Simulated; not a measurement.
# Effect of uniaxial strain ε_yy = −1.04 % on LiFeP

Base system: LiFeP (space group P4/nmm, No. 129; a = 3.646 Å, c = 5.822 Å; non-magnetic). Axes: x, y, z lie along a, b, c of the conventional cell.

One thing is altered: uniaxial strain ε_yy = −1.04 %, all other strain components held at zero, atoms relaxed at fixed cell.

Level of theory: PBEsol (PAW; 420 eV plane waves; spin-orbit coupling left out). Settings: 13×13×8 k-points, 0.05 eV Fermi–Dirac smearing.

The volume per atom shrinks by 0.13 Å³, from 12.90 Å³ to 12.77 Å³ and the space group becomes Pmmn (No. 59) (base: P4/nmm (No. 129)). The shortest interatomic distance falls by 0.013 bohr to 4.118 bohr and the energy rises by 0.8 meV/atom. The pressure (mean of the normal stresses, compression positive) goes from zero to 1.0 GPa and the band gap is still zero. The largest internal atomic displacement is 0.010 Å and the stress (xx, yy, zz, yz, xz, xy; compression positive) comes out as (0.5, 2.0, 0.4, 0.0, 0.0, 0.0) GPa (rough).

Cost of the whole job for the changed cell (relaxation, final SCF and bands): very roughly 2.7 core-minutes.

Without a gap, meshes like the base's 13×13×8 leave anisotropic stresses uncertain by several tenths of a GPa, and small strain energies with them. Whether these cells are dynamically stable was not tested. Seeded moments were not kept for the base. All final runs are without spin polarisation.
